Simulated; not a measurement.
Cells marked so need not be the phases stable at ambient conditions, and some may be hypothetical.

No gap correction and no spin-orbit coupling; mid-gap values are interpolated between computed energies.

A. Y₂Ti₂O₇ (Fd-3m, not sure to be the ambient phase, 22 atoms a cell, 11.7 Å³ an atom), along the normal of (001)
B. K2SnHgSe4 (I-42m, not sure to be the ambient phase, 8 atoms a cell, 30.3 Å³ an atom, -2 GPa at this level), along the normal of (001)
C. Na₂H₆PtO₆ (P-3, not sure to be the ambient phase, 15 atoms a cell, 8.9 Å³ an atom, -2 GPa at this level), along the normal of (111)
D. Tl₂CdSnTe₄ (I-42m, not sure to be the ambient phase, 8 atoms a cell, 34.5 Å³ an atom), along the normal of (101)
E. MgI$_{2}$ (P-3m1, CdI2 type, not sure to be the ambient phase, 3 atoms a cell, 33.5 Å³ an atom), along the normal of (110)

Q: Rank these by mid-gap decay constant of the slowest evanescent state (highest first), as r2SCAN gives it.

A: C (0.46 1/Å), A (0.29 1/Å), E (0.25 1/Å), B (0.16 1/Å), D (0.12 1/Å)
